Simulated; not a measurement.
Start of a relaxation of (Ga,In)As alloy cell GaIn7As8 (zinc blende start), prepared with a machine-learned potential:

```xyz
32
Lattice="-6.1366 6.1366 6.1364 6.1366 -6.1366 6.1364 6.1369 6.1369 -6.1364" Properties=species:S:1:pos:R:3 pbc="T T T"
In     6.1237     3.0817    -3.0037
In     6.1044     0.0323    -0.0196
In     6.1902    -3.0812     3.0673
In     3.0817     6.1237    -3.0037
In     0.0331     0.0331     0.0218
Ga     3.0935     3.0935     0.0183
In     3.0149     0.0131     3.0673
In     6.0899     3.1155     3.0065
In     3.0361    -3.0359     6.1168
In     0.0323     6.1044    -0.0196
In     0.0131     3.0149     3.0673
In     3.1155     6.0899     3.0065
Ga    -0.0251    -0.0251     6.1547
In     3.0354     3.0354     6.1582
In    -3.0812     6.1902     3.0673
In    -3.0359     3.0361     6.1168
As     1.4390    -1.4328     4.6866
As     7.6782     1.5272     1.5492
As     1.6295     4.5013    -1.4499
As    -1.4328     1.4389     4.6866
As     1.6374     1.6374     1.4449
As     4.6027     4.6027     1.3450
As     4.6078     1.5339     4.5922
As    -4.6020     4.5973     4.5922
As    -1.5341     4.6025     1.5495
As     1.5272     7.6782     1.5492
As     1.5339     4.6078     4.5922
As     4.5973    -4.6020     4.5922
As     1.4311     1.4311     7.5813
As     4.6027     4.6027    -4.5966
As     4.5013     1.6295    -1.4499
As     4.6025    -1.5341     1.5495
```

These are PBE (plane waves to 420 eV, PAW) values and carry that method's errors. Spin–orbit coupling is left out. Its k-point mesh 3×3×3, Fermi–Dirac width 0.01 eV.

Held fixed: nothing of the cell; free forces relaxed under 0.03 eV/Å.

What does it relax into, and how much energy is released?

The energy falls by 0.047 eV, and the end has space group Fmm2, which the start had and the run cannot lower.

```xyz
32
Lattice="-6.1315 6.1315 6.1350 6.1315 -6.1315 6.1350 6.1286 6.1286 -6.1350" Properties=species:S:1:pos:R:3 pbc="T T T"
In     6.0986     3.0944    -3.0182
In     6.1010     0.0269     0.0064
In     6.1518    -3.1004     3.0674
In     3.0944     6.0986    -3.0182
In     0.0290     0.0290    -0.0053
Ga     3.0936     3.0936    -0.0127
In     3.0440     0.0332     3.0674
In     6.1079     3.0851     3.0158
In     3.0375    -3.0367     6.1414
In     0.0269     6.1010     0.0064
In     0.0332     3.0440     3.0674
In     3.0851     6.1079     3.0158
Ga    -0.0293    -0.0293     6.1222
In     3.0353     3.0353     6.1297
In    -3.1004     6.1518     3.0674
In    -3.0367     3.0375     6.1414
As     1.4587    -1.4392     4.6670
As     7.6812     1.5117     1.5611
As     1.6057     4.5036    -1.4680
As    -1.4392     1.4587     4.6670
As     1.6302     1.6302     1.4485
As     4.5965     4.5965     1.3757
As     4.6192     1.5307     4.5976
As    -4.5979     4.5767     4.5976
As    -1.5336     4.5979     1.5628
As     1.5117     7.6812     1.5611
As     1.5307     4.6192     4.5976
As     4.5767    -4.5979     4.5976
As     1.4341     1.4341     7.5835
As     4.5965     4.5965    -4.6185
As     4.5036     1.6057    -1.4680
As     4.5979    -1.5336     1.5628
```
